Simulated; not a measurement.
A periodic cell of GaN (wurtzite) whose third vector is tilted, so that it holds one planar fault; atoms relaxed along the normal.

```xyz
24
Lattice="3.2183 0.0000 0.0000 1.6092 5.9380 0.0000 -1.0728 -1.9111 14.7663" Properties=species:S:1:pos:R:3 pbc="T T T"
Ga     0.0000    27.7810    14.0683
N      3.2183     6.0748     0.7232
Ga     3.2183     7.8188     1.5295
N      0.0000     2.8877     0.9615
Ga     0.0000     4.6317     1.9452
N      3.2183    10.7047     3.0735
Ga     3.2183    12.4486     3.9675
N      0.0000     7.5176     3.4724
Ga     0.0000     9.2616     4.3858
N      3.2183    15.3345     5.5071
Ga     3.2183    17.0785     6.4089
N      0.0000    12.1475     5.9126
Ga     0.0000    13.8915     6.8204
N      3.2183    19.9644     7.9422
Ga     3.2183    21.7084     8.8470
N      0.0000    16.7773     8.3530
Ga     0.0000    18.5213     9.2576
N      3.2183    24.5942    10.3787
Ga     3.2183    26.3382    11.2887
N      0.0000    21.4072    10.7916
Ga     0.0000    23.1512    11.6918
N      3.2183    29.2241    12.8194
Ga     3.2183    30.9681    13.8223
N      0.0000    26.0370    13.2271
```

k-points: Γ-centred 8×5×2 mesh; occupations: Fermi-Dirac, 0.050 eV; spin polarisation not allowed. Spin-orbit coupling is left out.

Q: By how much is the crystal slipped, and what fault energy does PBE give against the unslipped cell?

A: On the pyramidal I {10-11} plane the upper crystal moved by 2/12 of 1/3<11-20>, a shift of (0.54, 0.00) Å; the fault energy is 980 mJ/m² at the held height of the stack.
